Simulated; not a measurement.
# Mg2Ge: uniaxial strain ε_zz = +1.51 %

Start from Mg2Ge in the anti-fluorite structure (space group Fm-3m, No. 225; a = 6.4212 Å). Axes: x, y, z lie along the cube axes.

One thing is altered: uniaxial strain ε_zz = +1.51 %, all other strain components held at zero; the atoms relax in the strained cell.

Calculations: PBE (PAW, spin-orbit coupling left out). Γ-centred 9×9×9 mesh, Fermi–Dirac width 0.05 eV.

* **Volume per atom**: 22.40 Å³ (base 22.06 Å³)
* **Space group**: I4/mmm (No. 139) (base Fm-3m (No. 225))
* **Shortest interatomic distance**: 5.281 bohr (base 5.254 bohr)
* **Energy relative to the base (free energy F)**: +1.6 meV/atom
* **Pressure (mean of the normal stresses, compression positive)**: -0.72 GPa (base 0.00 GPa)
* **Band gap**: 0.14 eV (base 0.17 eV)
* **Gap character**: indirect, Γ → X
* **Smallest direct gap**: 0.84 eV (base 0.95 eV)
* **Electron mass**: 0.54 mₑ along k, 0.19 mₑ across (at X) (base 0.55 mₑ along k, 0.19 mₑ across (at X))
* **Valence-band top at Γ (three highest levels, from the VBM)**: 0.00, 0.00, -0.07 eV (base 0.00, 0.00, 0.00 eV)
* **Valley order (the lowest conduction-band minima on the path, energy above the VBM, named in the base's zone)**: X along [100] 0.14 eV; X along [001] 0.20 eV; Γ 0.84 eV; L along [1-11] 0.85 eV (base X along ⟨100⟩ 0.17 eV; L along ⟨111⟩ 0.94 eV; Γ 0.95 eV)
* **Stress (xx, yy, zz, yz, xz, xy; compression positive)**: (-0.30, -0.30, -1.56, 0.00, 0.00, 0.00) GPa

Effective masses come from finite differences of ±0.01 Å⁻¹. Along k means along the line from Γ to the band edge. Stability against distortions was not tested. A zero or small gap of Mg2Ge can be the functional's error rather than a property of the material. Labels are those of the standard path for the cell's own space group.
